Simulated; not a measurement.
# A computed series for GaCuSe2: response to strain

The reference is GaCuSe₂ in the chalcopyrite structure (space group I-42d, No. 122; a = 5.672 Å, c = 11.263 Å). Axes: x, y, z lie along a, b, c of the conventional cell.

Strains are applied to the cell and any free atomic positions relax; under biaxial strain the out-of-plane vector relaxes too; under stress the whole cell relaxes.

The values are results of PBE, no spin-orbit coupling, not measurements.

Notes on the quantities. energy relative to the base: free energy F; pressure: mean of the normal stresses, compression positive.

| change | energy relative to the base | pressure | space group |
|---|---|---|---|
| base | 0 meV/atom | 0.0 GPa | I-42d (No. 122) |
| biaxial strain −0.98 %, plane normal [001], relaxed out of plane | +1.1 meV/atom | 0.5 GPa | I-42d (No. 122) |
| biaxial strain +0.55 %, plane normal [001], relaxed out of plane | +0.3 meV/atom | -0.3 GPa | I-42d (No. 122) |
| isotropic strain −5.13 % | +123 meV/atom | 13.9 GPa | I-42d (No. 122) |
| isotropic strain −4.51 % | +93 meV/atom | 11.6 GPa | I-42d (No. 122) |
| isotropic strain +2.61 % | +24 meV/atom | -3.9 GPa | I-42d (No. 122) |
| uniaxial strain ε_xx = +5.25 % | +16 meV/atom | -2.7 GPa | I2_12_12_1 (No. 24) |
| uniaxial stress, 8 GPa compression along x | +0.325 eV/atom | – | I2_12_12_1 (No. 24) |
| uniaxial stress, 0.5 GPa compression along z | +0.4 meV/atom | – | I-42d (No. 122) |

A case with no gap was solved on a k-mesh chosen for an insulator, which is coarse for it. Beyond what the load breaks, stability against distortions was not tested. The final runs are not spin-polarised. Under uniaxial stress, 8 GPa compression along x the cell changed shape so far that it is another structure.
